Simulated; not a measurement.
The parent structure is BN in the zinc blende structure (space group F-43m, No. 216; a = 3.5805 Å).

Method: LDA (plane waves to 420 eV, PAW, no SOC).

Strains are applied to the cell and any free atomic positions relax.

One change was made to it. Results:

The pressure rises by 35.051 GPa to 35.05 GPa; the energy rises by 43 meV/atom; the hole mass (degenerate bands, along [100]) changes from 0.52, 0.52, 0.53 mₑ (at Γ) to 0.49, 0.49, 0.57 mₑ (at Γ); the smallest direct gap rises by 0.36 eV, from 8.83 eV to 9.19 eV.

Problem. Which change produced these results?
A) isotropic strain −2.00 %
B) isotropic strain +3.00 %
C) isotropic strain +1.50 %
D) isotropic strain −2.50 %

Solution. D, isotropic strain −2.50 %. For comparison, the energy relative to the base in the other runs: isotropic strain +1.50 % gives +14 meV/atom; isotropic strain −2.00 % gives +27 meV/atom; isotropic strain +3.00 % gives +54 meV/atom.

Masses are band curvatures over ±0.01 Å⁻¹ around the edge. Stability against distortions was not tested.

The program is a quantum-chemistry and plane-wave code.
